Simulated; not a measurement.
# A computed series for CdTe: pressure series

The parent structure is CdTe in the rock salt structure (space group Fm-3m, No. 225; a = 6.0223 Å; a model cell).

Cell and atoms are relaxed at each pressure.

Computed with plane-wave PAW DFT at the PBE-D3(BJ) level (unnamed code 420 eV), without spin-orbit coupling.

Notes on the quantities. enthalpy: H = E + PV relative to the base's energy.

| variant | enthalpy | density |
|---|---|---|
| base | – | 7.30 g/cm³ |
| pressure −2 GPa | -0.35 eV/atom | 7.00 g/cm³ |
| pressure −1 GPa | -0.17 eV/atom | 7.16 g/cm³ |
| pressure 0.3 GPa | +0.05 eV/atom | 7.34 g/cm³ |
| pressure 0.7 GPa | +0.12 eV/atom | 7.39 g/cm³ |
| pressure 1.5 GPa | +0.25 eV/atom | 7.49 g/cm³ |
| pressure 3 GPa | +0.50 eV/atom | 7.66 g/cm³ |
| pressure 5 GPa | +0.82 eV/atom | 7.88 g/cm³ |
| pressure 7.5 GPa | +1.21 eV/atom | 8.12 g/cm³ |
| pressure 10 GPa | +1.58 eV/atom | 8.34 g/cm³ |

Load acts through the strain it causes; cell and atoms are relaxed under it. Whether these cells are dynamically stable was not tested. Competing high-pressure phases were not computed. The base started in Pnma and relaxed to Fm-3m at this level. The final runs are not spin-polarised. This is not the structure that CdTe has at room temperature and ambient pressure.
